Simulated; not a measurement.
## Antifluorite Li₂Se

Level of theory: PBEsol (plane waves, PAW).

Settings: plane-wave cutoff 500 eV, 12×12×12 k mesh, Fermi–Dirac smearing 0.05 eV, scalar-relativistic PAW data made under PBE.

Cell (relaxed at this level):

Space group Fm-3m (No. 225); a = b = c = 5.9461 Å, α = β = γ = 90.00°

| atom | site | symmetry | x | y | z |
|---|---|---|---|---|---|
| Li | 8c | -43m | 0.2500 | 0.2500 | 0.2500 |
| Se | 4a | m-3m | 0.0000 | 0.0000 | 0.0000 |
(The calculation used a cell of 3 atoms; values per cell refer to that cell.)

| Quantity | Value |
|---|---|
| band gap | 2.82 eV (on the SCF k mesh) |

Spin–orbit coupling is not included.

Static lattice: no zero-point or thermal effects.

Computing time: around 19 core-seconds (rough).
